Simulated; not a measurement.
An unnamed-code run: CsSnBr3 with a change (uniaxial strain ε_xx = +0.45 %); plane-wave PAW DFT at the PBEsol level (unnamed code, 420 eV), no spin-orbit coupling.

Input:

Unnamed-code input:
```yaml
crystal:
  lattice:
    - [5.7904361307, 0, 0]
    - [0, 5.7644958992, 0]
    - [0, 0, 5.7644958992]
  atoms:
    - { symbol: Cs, position: [0, 0, 0] }
    - { symbol: Sn, position: [0.5, 0.5, 0.5] }
    - { symbol: Br, position: [0, 0.5, 0.5] }
    - { symbol: Br, position: [0.5, 0.5, 0] }
    - { symbol: Br, position: [0.5, 0, 0.5] }
basis: { ecutwfc: 420, ecutrho_ratio: 4, xc_grid: 2, fft_grid_basis: typed }
kpoints: { mp_grid: { grid: [6, 6, 6] } }
hamiltonian:
  xc: pbesol
  dispersion: none
  pseudopotentials: { kind: paw }
scf: { occupations: { method: fermi_dirac, width: 0.05 }, convergence: { dr2_threshold: 0.0000000005 } }
relax: { f_tol: 0.005, max_steps: 50 }
output: { forces: true, stress: true }
checkpoint: { write: state.ck, write_every: 1000 }
```

Output:

```
Relaxation: its limit of steps is 50 (relax.max_steps)
WARN dft: RAYON_NUM_THREADS=1 ignored (pool sized by the plan → 1); use --threads N
Pseudopotentials: kind: paw
Pseudopotential: Cs, paw, valence charge 9
Pseudopotential: Sn, paw, valence charge 14
Pseudopotential: Br, paw, valence charge 7
Functional definition: PBEsol
Crystal: 5 atoms, lattice volume = 192.413 Å³
Basis set: ecut = 420 eV, 3775 PW (Γ), exchange–correlation on 80×80×80 points (8 copies of the dense FFT grid, shifted against one another)
Bands: 27, of which v1, the nominal top of the filled ones, is band 22 counted from 1 (21 counted from 0)
Symmetry: 16 space group operations
Space group: P4/mmm (ITA 123), of the structure as read, at distance tolerance 5.8e-5 Å
k-points: 40 of 216
PAW frozen core: Cs, regenerated for the run's functional, and the local potential with it
PAW frozen core: Sn, regenerated for the run's functional, and the local potential with it
PAW frozen core: Br, regenerated for the run's functional, and the local potential with it
Initial density: superposition of atomic densities (neutral atoms: chi_scale 0, normalization atom), corrected by the library's trained network
Initial wavefunctions: pseudopotential atomic-orbital guess
Eigensolver: davidson
Functional: x = pbesol(κ = 0.804, μ = 0.12345679012345678), c = pbesol(β = 0.046)
SCF iter   1: F=—  HF=-19751.058558 eV  |F-HF|=—  |Δ(HF+E_count)|=         —  Δρ=1.57e-3  dr2=7.79e-3  ethr=1.77e-3  ⟨swp⟩=7.6  Hψ=5704  notcnv=0
all-band conjugate gradients solve this SCF's bands
preconditioner: auto → Resta (q_TF=auto, 2.134 Å⁻¹)
SCF iter   2: F=—  HF=-19751.057287 eV  |F-HF|=—  |Δ(HF+E_count)|=   1.27e-3  Δρ=8.64e-4  dr2=2.74e-3  ethr=1.77e-5  ⟨swp⟩=2.7  Hψ=2267  notcnv=0  defer=2
SCF iter   3: F=—  HF=-19751.056926 eV  |F-HF|=—  |Δ(HF+E_count)|=   3.61e-4  Δρ=2.47e-4  dr2=1.94e-4  ethr=6.22e-6  ⟨swp⟩=2.0  Hψ=1917  notcnv=0  defer=3
SCF iter   4: F=—  HF=-19751.056918 eV  |F-HF|=—  |Δ(HF+E_count)|=   8.13e-6  Δρ=1.21e-4  dr2=4.43e-5  ethr=4.41e-7  ⟨swp⟩=2.0  Hψ=1903  notcnv=0  defer=3
SCF iter   5: F=—  HF=-19751.056911 eV  |F-HF|=—  |Δ(HF+E_count)|=   7.00e-6  Δρ=2.60e-5  dr2=2.76e-6  ethr=1.01e-7  ⟨swp⟩=2.0  Hψ=1896  notcnv=0  defer=3
SCF iter   6: F=—  HF=-19751.056912 eV  |F-HF|=—  |Δ(HF+E_count)|=   1.30e-6  Δρ=8.28e-6  dr2=2.09e-7  ethr=6.28e-9  ⟨swp⟩=2.0  Hψ=1635  notcnv=0  defer=9
SCF iter   7: F=—  HF=-19751.056912 eV  |F-HF|=—  |Δ(HF+E_count)|=   2.03e-7  Δρ=2.39e-6  dr2=9.51e-9  ethr=4.75e-10  ⟨swp⟩=2.0  Hψ=1912  notcnv=0  defer=9
SCF iter   8: F=-19751.056912 eV  HF=-19751.056912 eV  |F-HF|=6.11e-10  |Δ(HF+E_count)|=   5.65e-9  Δρ=3.04e-7  dr2=2.31e-10  ethr=1.14e-12  ⟨swp⟩=4.0  Hψ=5302  notcnv=0
SCF 1 converged in 8 iterations: F = -19751.056912 eV  dr2 = 2.31e-10
relax step   1: F+E_penalty+E_count = -19751.05691226 eV  Δ(F+E_penalty+E_count) = +0.000e0 eV  max|allowed force component| = 1.526e-29 eV/Å  Δτ_max = 0.0000 Å  (8 SCF iters, accepted)
the relaxation is at rest under the 16 symmetry operations that the run kept from its start: a minimum is not shown …
SCF converged after 8 iterations
Free energy (F): -19751.056912 eV
Harris-Foulkes:  -19751.056912 eV  (|F-HF|=6.11e-10)
Internal energy: -19751.056374 eV  (E = F + TS)
E sigma→0 (E₀):  -19751.056643 eV
Entropy (-TS):   -0.000538 eV (-0.108 meV/atom)
Fermi energy:    5.029151 eV
--- Per-component energies (eV) ---
  E_band       = -280.293459
  E_kinetic    = 727.339874
  E_local      = -2499.367912  (includes V_loc(G=0)·N_el)
  E_nonlocal   = 211.728867
  E_hartree    = 1109.693796
  E_xc         = -1337.557334
  E_vxc        = -535.349022  (∫ρ·V_xc dr)
  E_paw        = -15652.731325  (= ΣΔE_a)
  E_vpaw       = -404.032831  (= ΣTr[D̂ρ^β])
  E_aug_tail   = -0.000003  (compensation charges beyond the density's cutoff)
  E_ewald      = -2310.868148
  E_core_change = 0.705811  (= ΣΔE_core)
  E_smearing   = -0.000538  (= −TS)
  E_closure    = 0.000000  (closes the sum)
  Σ components = -19751.056912   (vs F -19751.056912, Δ=0.00e0)
  [band-id]    e_kinetic+e_local+e_nonlocal+2·e_hartree+e_vxc+e_vpaw+e_augmentation_tail = -280.293435   (vs E_band -280.293459, Δ=2.39e-5)
--- Forces (eV/Å), atoms counted from 1 ---
  atom   1  Cs     0.00000000     0.00000000     0.00000000
  atom   2  Sn    -0.00000000    -0.00000000     0.00000000
  atom   3  Br     0.00000000     0.00000000     0.00000000
  atom   4  Br     0.00000000    -0.00000000     0.00000000
  atom   5  Br    -0.00000000     0.00000000     0.00000000
  max |Σ_I F_I| component: 1.83e-29 eV/Å
--- Stress (GPa, compression-positive) ---
       -0.228035       0.000000       0.000000
        0.000000      -0.030458       0.000000
        0.000000       0.000000      -0.030458
  P = ⅓ Tr σ = -0.0963 GPa (-0.963 kbar)
  The stress holds the Pulay correction. Without it, at fixed plane waves, as pw.x and ABINIT print it: P = -0.1099 GPa
  The stress includes an estimate of the error left by incomplete SCF convergence (largest component -0.0000 GPa).
--- Band table ---
  band table: none
--- Relaxed structure (1 steps of the walk, 1 accepted, 0 SCFs on fresh bases) ---
  F+E_penalty+E_count = -19751.05691226 eV   max|allowed force component| = 1.526e-29 eV/Å
  atoms:
    - { symbol: Cs, position: [0.0, 0.0, 0.0] }
    - { symbol: Sn, position: [0.5, 0.5, 0.5] }
    - { symbol: Br, position: [0.0, 0.5, 0.5] }
    - { symbol: Br, position: [0.5, 0.5, 0.0] }
    - { symbol: Br, position: [0.5, 0.0, 0.5] }
```

No phonon test of stability was made. The cell was made from CsSnBr3 in the cubic perovskite structure (space group Pm-3m, No. 221) by this change: uniaxial strain ε_xx = +0.45 %. Many cubic perovskites are stable only at high temperature; tilts and polar distortions were not tested.
